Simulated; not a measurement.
The reference is AlAs in the zinc blende structure (space group F-43m, No. 216; a = 5.678 Å). Axes: x, y, z lie along the cube axes.

Perturbation: tensile biaxial strain of 0.74 % in the plane normal to [001], as in epitaxy on a mismatched substrate; the out-of-plane cell vector and the atoms relax.

Levels (PAW): r2SCAN (500 eV, scalar-relativistic without spin-orbit coupling); HSE06 (420 eV, no SOC).

The geometry is relaxed with r2SCAN.

```
Item              Result
---------------  -------
r2SCAN band gap  1.73 eV
```

**Question.** Predict the band gap from HSE06.

**Answer.** The band gap increases by 0.28 eV (1.73 eV → 2.01 eV).

Single points use the geometry relaxed with r2SCAN. HSE06 gaps are upper bounds (no full band path). No phonon test of stability was made.
